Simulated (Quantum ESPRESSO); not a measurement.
A self-consistent single point of LaMg6Mo (Amm2, 8 atoms in the cell) with Quantum ESPRESSO.

Method: PBEsol, SSSP 1.1.2 efficiency (PBE) pseudopotentials (plane waves; Quantum ESPRESSO 7.5).

```
CELL_PARAMETERS angstrom
      4.98914     0.00000     0.00000
      0.00000     3.24505     5.78493
      0.00000    -3.24505     5.78493
ATOMIC_POSITIONS crystal
  La 0.00000 0.80096 0.80096
  Mg 0.00000 0.33147 0.81347
  Mg 0.00000 0.81347 0.33147
  Mg 0.00000 0.33523 0.33523
  Mg 0.50000 0.18991 0.66607
  Mg 0.50000 0.66607 0.18991
  Mg 0.50000 0.17152 0.17152
  Mo 0.50000 0.69135 0.69135
```

Reference input (self-consistent single point, DFT, LDA (PZ), plane waves, GBRV 1.5 ultrasoft (LDA) pseudopotentials): ecutwfc = 40 Ry; ecutrho = 320 Ry; occupations = smearing; smearing = gauss; degauss = 0.0036749 Ry; potentials = {La: la_lda_v1.uspp.F.UPF, Mg: mg_lda_v1.4.uspp.F.UPF, Mo: mo_lda_v1.uspp.F.UPF}; K_POINTS = automatic 4 3 3 0 0 0; conv_thr = 1e-11 Ry; mixing_beta = 0.7. This run's input differs from it in these lines:

```diff
@@ -12,4 +12,4 @@
    ntyp = 3,
-   ecutwfc = 40,
-   ecutrho = 320,
+   ecutwfc = 60,
+   ecutrho = 480,
    occupations = 'smearing',
@@ -17,2 +17,3 @@
    degauss = 0.0036749,
+   input_dft = 'pbesol',
 /
@@ -23,5 +24,5 @@
 ATOMIC_SPECIES
-La   138.9055  la_lda_v1.uspp.F.UPF
-Mg    24.3050  mg_lda_v1.4.uspp.F.UPF
-Mo    95.9500  mo_lda_v1.uspp.F.UPF
+La   138.9055  La.GGA-PBE-paw-v1.0.UPF
+Mg    24.3050  Mg.pbe-n-kjpaw_psl.0.3.0.UPF
+Mo    95.9500  Mo_ONCV_PBE-1.0.oncvpsp.upf
 ATOMIC_POSITIONS crystal
```

Log, with long lists cut:

```
     Self-consistent Calculation

     iteration #  1     ecut=    60.00 Ry     beta= 0.70

     total energy              =    -782.84979885 Ry
     estimated scf accuracy    <       3.06700802 Ry

     iteration #  2     ecut=    60.00 Ry     beta= 0.70

     total energy              =    -784.10663604 Ry
     estimated scf accuracy    <      20.98185923 Ry

     iteration #  3     ecut=    60.00 Ry     beta= 0.70

     total energy              =    -784.81647670 Ry
     estimated scf accuracy    <       5.35340266 Ry

   [... 37 blocks of this kind left out ...]

     iteration # 41     ecut=    60.00 Ry     beta= 0.70

     total energy              =    -785.12034342 Ry
     estimated scf accuracy    <          1.5E-11 Ry

     iteration # 42     ecut=    60.00 Ry     beta= 0.70
     End of self-consistent calculation

     the Fermi energy is     6.3565 ev

!    total energy              =    -785.12034342 Ry
     estimated scf accuracy    <          6.7E-13 Ry
     smearing contrib. (-TS)   =      -0.00085571 Ry
     internal energy E=F+TS    =    -785.11948771 Ry

     convergence has been achieved in  42 iterations

     Forces acting on atoms (cartesian axes, Ry/au):

     atom    1 type  1   force =     0.00000000    0.00000000   -0.00360080
     atom    2 type  2   force =     0.00000000    0.00165635   -0.00014066
     atom    3 type  2   force =     0.00000000   -0.00165635   -0.00014066
     atom    4 type  2   force =     0.00000000    0.00000000    0.00022248
     atom    5 type  2   force =     0.00000000   -0.00609486    0.00037785
   [... lines left out ...]

     Total force =     0.009899     Total SCF correction =     0.000001

          total   stress  (Ry/bohr**3)                   (kbar)     P=      -23.44
  -0.00020365   0.00000000   0.00000000          -29.96        0.00        0.00
   0.00000000  -0.00015483   0.00000000            0.00      -22.78        0.00
   0.00000000   0.00000000  -0.00011960            0.00        0.00      -17.59

   JOB DONE.
```

The run converged in 42 iterations. Against the reference run the pressure goes from -3.96 to -2.34 GPa and the largest force keeps nearly its size (0.158 to 0.157 eV/Å) but sits on other atoms: on La in the reference run, on two of the Mg atoms here. The force on La itself falls from 0.158 to 0.093 eV/Å.

The starting cell comes from a database of computed structures (which also holds hypothetical and non-ambient phases and stackings), without a prior relaxation at this level. Its lattice was rescaled by a random factor within 2.5 % of one. Spin polarisation is off.

Cost on one core of a shared machine: roughly 10 min.
